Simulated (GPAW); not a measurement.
Variants of one calculation on FeS2 (Pnnm, 6 atoms in the cell)

```
CELL_PARAMETERS angstrom
      4.48802     0.00000     0.00000
      0.00000     5.47262     0.00000
      0.00000     0.00000     3.42533
ATOMIC_POSITIONS crystal
  Fe 0.50000 0.50000 0.50000
  Fe 0.00000 0.00000 0.00000
  S  0.29959 0.87818 0.50000
  S  0.70041 0.12182 0.50000
  S  0.79959 0.62182 0.00000
  S  0.20041 0.37818 0.00000
```

Base run A: PBE, GPAW PAW datasets PBE (gpaw-data 1.0.1) run with GPAW, self-consistent single point.

Its settings: mode = pw; ecut = 850 eV; xc = PBE; kpts = 4 4 5; mesh shift (steps) = 0 0 0; occupations.name = methfessel-paxton; occupations.width = 0.01 eV; occupations.order = 0; nbands = -4; convergence.density = 1e-05 e/electron; convergence.energy = 1e-05 eV/electron; convergence.bands = -2; symmetry.symmorphic = false; symmetry.tolerance = 0.0005; maxiter = 150.

The starting cell comes from a database of computed structures (which also holds hypothetical and non-ambient phases and stackings), without a prior relaxation at this level. Its lattice was rescaled by a random factor within 2.5 % of one. In the base run, with a pressure of about -4 GPa the cell is away from its equilibrium volume at this level.

ΔF is the free energy per atom less that of run A. A dash stands where there is no value to compare (another energy zero or no entropy term, no result, no spin, no clean gap, or a mesh too coarse for one). Absolute energies have different zeros for different potentials, functionals, Hubbard and dispersion terms and are not compared across them.

Runs:
- B: convergence.density: 1e-05 e/electron → 0.0003 e/electron; convergence.energy: 1e-05 eV/electron → 3e-05 eV/electron; convergence.eigenstates: default → 3e-09
- C: setups: default → {Fe: :d,2.0} [PBE+U]
- D: xc: PBE → PBEsol; potentials: GPAW PAW datasets PBEsol (made by gpaw-setup) [PBEsol]
- E: symmetry.symmorphic: false → default; symmetry.tolerance: 0.0005 → default; symmetry: default → off
- F: symmetry.symmorphic: false → default; symmetry.tolerance: 0.0005 → default; symmetry.point_group: default → false
- G: kpts: 4 4 5 → 4 3 5
- H: convergence.bands: -2 → CBM+1.0
- I: mixer.beta: default → 0.2
- J: convergence.density: 1e-05 e/electron → 0.001 e/electron; convergence.energy: 1e-05 eV/electron → 0.005 eV/electron; convergence.eigenstates: default → 4e-06

| run | ΔF (meV/atom) | pressure (GPa) | largest force (eV/Å) | gap on the mesh (eV) | k-points | ending |
|---|---|---|---|---|---|---|
| A | 0.00 | -3.73 | 0.338 | 0.868 | 27 | converged |
| B | 0.00 | -3.73 | 0.338 | 0.868 | 27 | converged |
| C | – | -1.12 | 0.174 | 1.375 | 27 | converged |
| D | – | -10.33 | 0.460 | 0.787 | 27 | converged |
| E | 0.00 | -3.73 | 0.338 | 0.868 | 80 | converged |
| F | 0.00 | -3.73 | 0.338 | 0.868 | 42 | converged |
| G | 0.17 | -3.72 | 0.336 | 0.945 | 18 | converged |
| H | – | – | – | – | 27 | not converged |
| I | 0.00 | -3.73 | 0.338 | 0.868 | 27 | converged |
| J | 0.00 | -3.73 | 0.338 | 0.868 | 27 | converged |

Run D against A: The pressure goes from -3.73 to -10.33 GPa, the largest force goes from 0.338 to 0.460 eV/Å and the gap on the mesh goes from 0.868 to 0.787 eV.

Run G against A: The free energy stays essentially unchanged (within 1 meV/atom), the pressure hardly changes (-3.73 to -3.72 GPa), the largest force moves little (0.338 to 0.336 eV/Å) and the gap on the mesh goes from 0.868 to 0.945 eV.
